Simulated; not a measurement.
Calculations: r2SCAN+rVV10 (plane waves to 500 eV, PAW, no spin-orbit coupling).

The cells below are three stackings of the same MoTe$_{2}$ layer: A is the 2H form, while B (layers directly above one another) and C (every second layer shifted, not turned) are hypothetical. One of them gave these results:

Band gap: 0.91 eV
Gap character (in this cell's own zone, which can be folded): indirect, Γ → K–Γ (40 % along)

Cell A:

```
CELL_PARAMETERS angstrom
      3.54214     0.00000     0.00000
     -1.77107     3.06758     0.00000
      0.00000     0.00000    14.18192
ATOMIC_POSITIONS crystal
  Te 0.66667 0.33333 0.12347
  Mo 0.33333 0.66667 0.25000
  Te 0.66667 0.33333 0.37653
  Te 0.33333 0.66667 0.62347
  Mo 0.66667 0.33333 0.75000
  Te 0.33333 0.66667 0.87653
```

Cell B:

```
CELL_PARAMETERS angstrom
      3.53718     0.00000     0.00000
     -1.76859     3.06328     0.00000
      0.00000     0.00000     7.83123
ATOMIC_POSITIONS crystal
  Te 0.33333 0.66667 0.27065
  Mo 0.66667 0.33333 0.50000
  Te 0.33333 0.66667 0.72935
```

Cell C:

```
CELL_PARAMETERS angstrom
      3.54638     0.00000     0.00000
     -1.77319     3.07125     0.00000
      0.00000     0.00000    14.23276
ATOMIC_POSITIONS crystal
  Te 0.33333 0.66667 0.37407
  Mo 0.66667 0.33333 0.50000
  Te 0.33333 0.66667 0.62593
  Te 0.66667 0.33333 0.87409
  Mo 0.00000 0.00000 0.00000
  Te 0.66667 0.33333 0.12591
```

Q: Which cell is it?

A: Cell C, MoTe$_{2}$ (space group P-6m2, No. 187). The others: cell A has band gap 0.87 eV and gap character indirect, Γ → K–Γ (40 % along); cell B has band gap 1.10 eV and gap character indirect, H → K–Γ (40 % along).

With Te present, leaving out spin-orbit coupling can shift gaps and masses markedly. Relaxations keep the symmetry of their start, so a distortion to a lower symmetry or another phase is not found. k-point labels follow each cell's own Brillouin zone.

The program is a quantum-chemistry and plane-wave code.
